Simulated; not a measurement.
PBE against r2SCAN: TiN, isotropic strain +1.27 %

The reference is TiN in the rock salt structure (space group Fm-3m, No. 225; a = 4.2474 Å; relaxed with 0.1 eV smearing).

(Cell as relaxed with PBE.)

Levels (PAW, earlier PAW set): PBE (420 eV, scalar-relativistic without spin-orbit coupling); r2SCAN (500 eV, without spin-orbit coupling).

Each level relaxes its own structure.

```csv
base,PBE,r2SCAN
volume per atom,9.58 Å³,9.49 Å³
lattice parameter a,4.247 Å,4.234 Å
band gap,zero,zero
```

Perturbation: the cell is scaled by 1.0127 in all directions; the atoms relax in the strained cell.

| quantity | PBE | r2SCAN |
|---|---|---|
| energy relative to the base (free energy F) | +11 meV/atom | +12 meV/atom |
| pressure | -9.6 GPa | -10.3 GPa |

PBE's energy relative to the base lies 0.7 meV/atom below r2SCAN's; PBE's pressure lies 0.7 GPa above r2SCAN's. Neither level is exact; r2SCAN is the comparison here, not a measurement.

Whether these cells are dynamically stable was not tested. All final runs are without spin polarisation. An odd electron count without spin: TiN.
